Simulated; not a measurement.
The reference is GaP in the zinc blende structure (space group F-43m, No. 216).

```
CELL_PARAMETERS angstrom
      0.00000     2.75322     2.75322
      2.75322     0.00000     2.75322
      2.75322     2.75322     0.00000
ATOMIC_POSITIONS crystal
  P  0.75000 0.75000 0.75000
  Ga 0.00000 0.00000 0.00000
```

Cartesian axes are those of the cell as printed.

All numbers come from an electronic-structure code, PBE, PAW, cutoff 420 eV, no spin-orbit coupling, earlier PAW set.

Strains are applied to the cell and any free atomic positions relax.

One change was made to it. Results:

The smallest direct gap grows by 0.15 eV (1.58 eV → 1.73 eV); the pressure (mean of the normal stresses, compression positive) increases by 21.7 kbar to 21.8 kbar; the band gap falls by 0.12 eV, from 1.58 eV to 1.46 eV.

Question: What was done to the base?
A. isotropic strain −4.47 %
B. uniaxial strain ε_xx = −0.48 %
C. strain tensor (xx, yy, zz, yz, xz, xy) = (−1.67, +0.45, −1.42, +0.56, +0.17, +0.50) %

Answer: C, strain tensor (xx, yy, zz, yz, xz, xy) = (−1.67, +0.45, −1.42, +0.56, +0.17, +0.50) %. For comparison, the band gap in the other runs: isotropic strain −4.47 % gives 1.38 eV; uniaxial strain ε_xx = −0.48 % gives 1.58 eV.

No phonon test of stability was made. The real GaP has an indirect gap at ambient pressure; PBE orders its close-lying valleys differently.
